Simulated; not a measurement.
C (diamond structure), cut as [110] wire, round, centred on channel, 0.48 nm across, surface passivated with hydrogen (8 C and 8 H atoms per period); geometry relaxed with PBE. The relaxation kept the symmetry of its start, so a lower minimum of less symmetry isn't excluded. The period along the axis is held at the bulk value. With PBE run with an electronic-structure code the gap on the k-mesh of the run is 4.21 eV. k-points: Γ-centred 1×1×10 mesh; occupations: Fermi-Dirac, 0.020 eV; spin polarisation not allowed. Spin-orbit coupling is left out.

Problem. What gap does HSE06 give on the same geometry and mesh?

Solution. 5.09 eV, wider by 0.88 eV. The lowest empty level lies near the vacuum level and may be a loosely bound state.
